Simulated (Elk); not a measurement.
A user runs Elk on Cu3W (Pm-3m, 4 atoms in the cell) and asks whether the run is sound. The aim is a self-consistent single point with DFT, PBE, all-electron FP-LAPW, Elk's shipped species files, APW+lo basis with extra local orbitals.

Cell that was meant: a = 3.7207 Å, b = 3.7207 Å, c = 3.7207 Å, α = 90.00°, β = 90.00°, γ = 90.00°.

Part of the input:

```
  0

swidth
  0.05

maxscl
  100
```

Output, abridged:

```
│ Elk code version 10.2.4 │

All units are atomic (Hartree, Bohr, etc.)

│ Ground-state run starting from atomic densities │

   [... lines left out ...]

Conduction state local-orbitals added automatically
Total number of local-orbitals :  347

Exchange-correlation functional :     20     0     0
 Perdew-Burke-Ernzerhof, Phys. Rev. Lett. 77, 3865 (1996)
 gradient requirement :    1
 generalised gradient approximation (GGA)

Smearing type :    0
 Gaussian
Smearing width :   0.5000000000E-01
Effective electronic temperature (K) :    15788.75124

Mixing type :    3
 Broyden mixing, J. Phys. A: Math. Gen. 17, L317 (1984)

Kohn-Sham potential initialised from atomic data
│ Self-consistent loop started │
│ Loop number : 1 │
 total energy                :     -21100.3816257
│ Loop number : 2 │
 total energy                :     -21101.9803544
RMS change in Kohn-Sham potential (target) :   0.6846460428     (  0.1000000000E-05)
Absolute change in total energy (target)   :    1.598728749     (  0.1000000000E-03)
│ Loop number : 3 │
 total energy                :     -21116.2964098
RMS change in Kohn-Sham potential (target) :   0.4878287573     (  0.1000000000E-05)
Absolute change in total energy (target)   :    14.71573755     (  0.1000000000E-03)
   [... lines left out ...]
Absolute change in total energy (target)   :   0.4198752431E-03 (  0.1000000000E-03)
│ Loop number : 17 │
 total energy                :     -21131.4119328
RMS change in Kohn-Sham potential (target) :   0.3593031470E-06 (  0.1000000000E-05)
Absolute change in total energy (target)   :   0.1559457487E-03 (  0.1000000000E-03)
│ Loop number : 18 │
 total energy                :     -21131.4119179
RMS change in Kohn-Sham potential (target) :   0.4989041431E-07 (  0.1000000000E-05)
Absolute change in total energy (target)   :   0.5386324119E-04 (  0.1000000000E-03)
Convergence targets achieved

│ Loop number : 19 │

Energies :
 Fermi                       :     0.361084736225
 total energy                :     -21131.4119085

Density of states at Fermi energy :    83.40360692
 (states/Hartree/unit cell)

Estimated indirect band gap :   0.2902205463E-02
 from k-point      2 to k-point      5
Estimated direct band gap   :   0.1672962900E-01
 at k-point     14

Charges :
 core                        :    82.00000000
 valence                     :    79.00000000
 interstitial                :    5.740917618
 muffin-tins (core leakage)
  species :    1 (Cu)
   atom    1                 :    27.76701504     (  0.6033329468E-03)
   atom    2                 :    27.76701504     (  0.6033329468E-03)
   atom    3                 :    27.76701504     (  0.6033329468E-03)
  species :    2 (W)
   atom    1                 :    71.95803725     (  0.8218958314E-06)
 total in muffin-tins        :    155.2590824
 total calculated charge     :    160.9823708
 total charge                :    161.0000000
 error                       :   0.1762917429E-01

│ Self-consistent loop stopped │
```

Is anything amiss in this input, and did it matter?

The run is not sound. The fault is a smearing width that is far too large. A width of many tenths of an electronvolt moves electrons far across the Fermi level or the gap, and the free energy and its derivatives carry a large smearing term. To fix it, use a width small against the gap or band features. The run converged in 19 iterations without an error; against the sound input the total energy rises by 242 meV/atom.

The sound input it was made from differs as follows (other fixes are possible):
```diff
-  0.05
+  0.00367493
```

With that input, the run converged in 18 iterations: total energy -575015.9789 eV; Fermi level (on the code's own zero) 9.42 eV (DFT, PBE, all-electron FP-LAPW, Elk's shipped species files, APW+lo basis with extra local orbitals).

On the sound input: the starting cell was generated: these elements placed on a structure prototype, without a prior relaxation; it need not be a known phase or ordering of this composition. Spin-orbit coupling is off. Spin polarisation is off. Values depend on the basis (sphere radii, cutoffs, local orbitals), which need not be converged. The log's line on a gap gives a spacing of levels on this mesh, which the program prints for metals too.
